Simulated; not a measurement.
A run: PtS2 with a change (pressure 3 GPa); PBE-D3(BJ) (PAW, spin-orbit coupling left out).

Input:

Input:
```yaml
crystal:
  lattice:
    - [3.5836064119, 0, 0]
    - [-1.791803206, 3.1034941899, 0]
    - [0, 0, 4.6563963854]
  atoms:
    - { symbol: Pt, position: [0, 0, 0] }
    - { symbol: S, position: [0.6666666667, 0.3333333333, 0.2590036459] }
    - { symbol: S, position: [0.3333333333, 0.6666666667, 0.7409963541] }
basis: { ecutwfc: 420, ecutrho_ratio: 4, xc_grid: 2, fft_grid_basis: typed }
kpoints: { mp_grid: { grid: [15, 15, 10] } }
hamiltonian:
  xc: pbe
  dispersion: d3bj
  pseudopotentials: { kind: paw }
scf: { occupations: { method: fermi_dirac, width: 0.05 } }
relax: { f_tol: 0.01, max_steps: 60, cell: { stress_tol: 0.02, p_target: 3.0 } }
output: { forces: true, stress: true }
checkpoint: { write: state.ck, write_every: 1000 }
```

Output (explanatory and most iteration lines left out):

```
Relaxation: its limit of steps is 60 (relax.max_steps)
Pseudopotential: Pt, paw, valence charge 18
Pseudopotential: S, paw, valence charge 6
Crystal: 3 atoms, lattice volume = 51.787 Å³
Basis set: ecut = 420 eV, 993 PW (Γ), exchange–correlation on 48×48×64 points (8 copies of the dense FFT grid, shifted against one another)
Bands: 19, of which v1, the nominal top of the filled ones, is band 15 counted from 1 (14 counted from 0)
Symmetry: 12 space group operations
Space group: P-3m1 (ITA 164), of the structure as read, at distance tolerance 3.7e-5 Å
k-points: 238 of 2250
Functional: x = pbe(κ = 0.804, μ = 0.2195149727645171), c = pbe(β = 0.06672455060314922)
SCF iter   1: F=—  HF=-14329.467373 eV  |F-HF|=—  |Δ(HF+E_count)|=         —  Δρ=3.52e-3  dr2=3.41e-3  ethr=1.77e-3  ⟨swp⟩=5.2  Hψ=22117  notcnv=0
SCF iter   2: F=—  HF=-14329.467848 eV  |F-HF|=—  |Δ(HF+E_count)|=   4.75e-4  Δρ=1.73e-3  dr2=8.49e-4  ethr=1.14e-5  ⟨swp⟩=2.2  Hψ=7783  notcnv=0
SCF 1 converged in 6 iterations: F = -14329.468041 eV  dr2 = 5.84e-9
relax step   1: F+E_penalty+E_count = -14329.46804060 eV  Δ(F+E_penalty+E_count) = +0.000e0 eV  max|allowed force component| = 2.595e-4 eV/Å  Δτ_max = 0.0000 Å  P = +0.005 GPa  Ω = 51.787 Å³  (6 SCF iters, dr2 threshold 1.00e-7 eV, accepted)
[... steps on the carried basis left out ...]
relax step   6: F+E_penalty+E_count = -14329.44552109 eV  Δ(F+E_penalty+E_count) = +5.597e-4 eV  max|allowed force component| = 1.732e-3 eV/Å  Δτ_max = 0.0000 Å  P = +3.015 GPa  Ω = 49.065 Å³  stress off target by 1.89e-2 GPa  SCF on the basis re-selected at this cell (its energy is not comparable with the rows above)  (7 SCF iters)
SCF converged after 7 iterations
Free energy (F): -14329.445521 eV
Internal energy: -14329.443526 eV  (E = F + TS)
E sigma→0 (E₀):  -14329.444524 eV
Entropy (-TS):   -0.001995 eV (-0.665 meV/atom)
Fermi energy:    13.440258 eV
  E_disp       = -1.436481  (pairwise vdW)
--- Forces (eV/Å), atoms counted from 1 ---
  atom   1  Pt    -0.00000000     0.00000000     0.00000000
  atom   2  S     -0.00000000     0.00000000     0.00173241
  atom   3  S      0.00000000    -0.00000000    -0.00173241
--- Stress (GPa, compression-positive) ---
        3.018859       0.000000      -0.000000
        0.000000       3.018859       0.000000
       -0.000000       0.000000       3.008724
  P = ⅓ Tr σ = 3.0155 GPa (30.155 kbar)
--- Relaxed structure (5 steps of the walk, 5 accepted, 1 SCFs on fresh bases) ---
  cell:  # Å, volume = 49.0648 Å³
    - [3.5711306134576613, 2.876699926441546e-11, 3.276839456285203e-18]
    - [-1.7855653067537436, 3.0926898314722577, 3.2768394561937806e-18]
    - [4.257795540500364e-18, 7.374718204386863e-18, 4.4425020673949716]
  atoms:
    - { symbol: Pt, position: [6.956429976700676e-35, 3.232126278099052e-36, -1.7233730630782912e-35] }
    - { symbol: S, position: [0.6666666666666667, 0.3333333333333333, 0.2700991038627738] }
    - { symbol: S, position: [0.33333333333333326, 0.6666666666666665, 0.7299008961372261] }
```

Spin-orbit coupling, missing from the scalar runs, can matter with Pt. Load acts through the strain it causes; cell and atoms are relaxed under it. Stability against distortions was not tested. All final runs are without spin polarisation. The cell was made from PtS$_{2}$ in the CdI2 type structure (space group P-3m1, No. 164; layered, stacked along the Cartesian z axis) by this change: pressure 3 GPa.
